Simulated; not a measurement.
# Pressure series in SiO2

Start from SiO₂ (space group P6_222, No. 180).

```
SiO2
1.0
    5.05941     0.00000     0.00000
   -2.52970     4.38158     0.00000
    0.00000     0.00000     5.54082
Si O
3 6
Direct
  0.00000   0.50000   0.66667
  0.50000   0.00000   0.00000
  0.50000   0.50000   0.33333
  0.79175   0.58350   0.50000
  0.20825   0.79175   0.83333
  0.41650   0.20825   0.16667
  0.20825   0.41650   0.50000
  0.79175   0.20825   0.83333
  0.58350   0.79175   0.16667
```

Cell and atoms are relaxed at each pressure.

The values are results of r2SCAN (PAW, scalar-relativistic without spin-orbit coupling), not measurements.

Problem. Only one of these has a direct gap. Which?
(A) pressure 2.1 GPa
(B) pressure 30 GPa
(C) pressure 22.5 GPa

Solution. B, pressure 30 GPa. Computed: pressure 2.1 GPa: indirect, M → Γ; pressure 30 GPa: direct at Γ; pressure 22.5 GPa: indirect, k = (0, 0, 1/3) in the run's primitive reciprocal basis → Γ

Load acts through the strain it causes; cell and atoms are relaxed under it. Stability against distortions was not tested. Competing high-pressure phases were not computed.
